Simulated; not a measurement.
Consider the formation energy of Sn3C14 (P6/m) from the elements. Reaction: 3 Sn (white tin) + 14 C (graphite) → Sn3C14 (P6/m). Negative: the products are lower in energy. The value is per atom of the solid.

Sn3C14 (P6/m), 17 atoms in the cell; this is a structure built by hand that this text hasn't matched to a measured one, k-point mesh 6×6×5 on the run's own vectors.
```xyz
17
Lattice="6.4991 0.0000 0.0000 -3.2496 5.6284 0.0000 0.0000 0.0000 7.1261" Properties=species:S:1:pos:R:3 pbc="T T T"
C      0.4631     1.3383     0.0000
C      1.3905     0.2681     0.0000
C      0.0000     3.7523     0.0000
C      0.9272     2.6799     0.0000
C      2.7844     0.5370     0.0000
C      0.4651     5.0914     0.0000
C      2.3224     2.9485     0.0000
C      3.2496     1.8761     0.0000
C      1.8590     5.3603     0.0000
C      2.7865     4.2901     0.0000
C      4.6419     2.1429     0.0000
C      5.5717     1.0702     0.0000
C     -2.3221     4.5582     0.0000
C     -1.3923     3.4855     0.0000
Sn     3.2496     0.0000     3.5630
Sn    -1.6248     2.8142     3.5630
Sn     1.6248     2.8142     3.5630
```

Sn (white tin, I4₁/amd), 2 atoms in the cell, k-point mesh 22×22×22 on the run's own vectors. Conventional cell: a = 5.8627 Å, b = 5.8627 Å, c = 3.1682 Å, α = 90.00°, β = 90.00°, γ = 90.00°.

C (graphite, P6₃/mmc), 4 atoms in the cell, k-point mesh 18×18×6 on the run's own vectors. Conventional cell: a = 2.465 Å, b = 2.465 Å, c = 6.741 Å, α = 90.00°, β = 90.00°, γ = 120.00°.

Plane-wave PAW calculations with the program, its PAW set soft_1, cutoff 420 eV, 500 eV for r2SCAN. The structures are at rest with PBE+D3(BJ); other levels are single points on them. Neutral cells; Fermi-Dirac smearing of at most 0.10 eV in the solids, energies taken to zero width. The lattices are those relaxed with PBE+D3(BJ), so at other levels the solids can be strained, which adds to the spread. Larger cells are relaxed on a coarser mesh till forces fall under 0.03 eV/Å, which some starts already meet. A dispersion term (D3(BJ), or D4 for r2SCAN) was computed beside these levels and is taken off wherever the name lacks it. Space groups of crystals are read within 0.01 Å. No zero-point or thermal terms. No structure search was made; lower ones may exist. Spin-orbit coupling is left out.

### Question
What is the computed value (PBE)?

### Answer
0.15 eV/atom, for 3 Sn (white tin) + 14 C (graphite) → Sn3C14 (P6/m).

### Question
List the value at the remaining levels and say how far they part.

### Answer
```
Method  value (eV/atom)  less PBE
------  ---------------  --------
r2SCAN             0.17      0.02
```

The levels shown span 0.02 eV/atom, from PBE (0.15) to r2SCAN (0.17).
